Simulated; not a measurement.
```
CELL_PARAMETERS angstrom
      7.26351     4.19338    -0.00236
     -2.41951     4.19051    -0.00012
     -0.00304    -0.00214    13.18744
ATOMIC_POSITIONS crystal
  Al 0.00088 0.99897 0.85317
  Al 0.49887 0.50083 0.85295
  Al 0.33128 0.00171 0.18417
  Al 0.16921 0.50050 0.51883
  Al 0.83564 0.49829 0.18343
  Al 0.66378 0.99978 0.51859
  Al 0.00396 0.00094 0.35090
  Al 0.49629 0.49868 0.35254
  Al 0.33354 0.00026 0.68623
  Al 0.16678 0.50031 0.01823
  Ga 0.83265 0.49992 0.68970
  Al 0.66658 0.99962 0.01897
  Al 0.00126 0.99814 0.14662
  Al 0.49911 0.50177 0.14657
  Al 0.33239 0.00026 0.48190
  Al 0.16858 0.49862 0.81494
  Ga 0.83440 0.50015 0.47821
  Al 0.66462 0.00130 0.81602
  Al 0.00228 0.99985 0.64794
  Al 0.49747 0.50033 0.64833
  Al 0.33331 0.99959 0.98105
  Al 0.16763 0.50056 0.31369
  Al 0.83347 0.50024 0.98055
  Ga 0.66629 0.99923 0.30858
  O  0.02137 0.65767 0.41455
  O  0.51028 0.15892 0.41904
  O  0.34605 0.65364 0.75084
  O  0.18035 0.15351 0.08284
  O  0.84774 0.13999 0.75271
  O  0.68064 0.65384 0.08294
  O  0.82303 0.13944 0.41673
  O  0.31967 0.65441 0.41666
  O  0.15399 0.15401 0.75084
  O  0.98693 0.65147 0.08222
  O  0.64543 0.65804 0.75263
  O  0.48653 0.15360 0.08351
  O  0.99355 0.34305 0.58379
  O  0.48466 0.84663 0.58434
  O  0.31962 0.34692 0.91722
  O  0.15430 0.84679 0.24849
  O  0.81950 0.84604 0.91735
  O  0.65283 0.36171 0.24855
  O  0.83315 0.81716 0.58397
  O  0.33262 0.30582 0.58427
  O  0.16722 0.80603 0.91755
  O  0.00057 0.30478 0.24953
  O  0.66655 0.30621 0.91703
  O  0.49222 0.80110 0.24752
  O  0.18111 0.84662 0.58343
  O  0.67396 0.34139 0.58476
  O  0.51322 0.84778 0.91787
  O  0.34667 0.34530 0.24958
  O  0.01370 0.34671 0.91673
  O  0.85460 0.84040 0.24751
  O  0.16803 0.19517 0.41592
  O  0.65769 0.69439 0.41772
  O  0.49888 0.19506 0.75152
  O  0.33269 0.69399 0.08225
  O  0.00696 0.69923 0.75201
  O  0.83341 0.19332 0.08349
```

The mixing enthalpy is taken against the end members in the corundum type (which need not be the stable form of Ga2O3), relaxed in the same cell and mesh.

The numbers are results of PBE (plane waves to 420 eV, PAW), not measurements. Spin–orbit coupling is left out; PBE gaps are too small against experiment. Its k-point mesh 3×4×2, Fermi–Dirac width 0.01 eV.

**Question.** Give the composition and order of this alloy cell, and its volume, bond lengths, mixing enthalpy and gap.

**Answer.** A 60-atom cell of (Al,Ga)2O3 started in the corundum structure, site fractions Al 0.875, Ga 0.125, short-range order +0.05 in the first shell of the mixed sites (0 is random, a negative value favours unlike neighbours), space group P1 at the end.
| Quantity | Result |
|---|---|
| volume per atom | 8.92 Å³ |
| Al–O bonds | 1.937 Å on average, from 1.860 to 2.015 (126) |
| Ga–O bonds | 2.003 Å on average, from 1.923 to 2.106 (18) |
| mixing enthalpy per site of the mixed sublattice | 14 meV |
| departure of the mean lattice parameter from Vegard's line | under 0.15 %, inside the noise of the relaxations |
| PBE gap over the mesh and listed points off it | 5.03 eV |
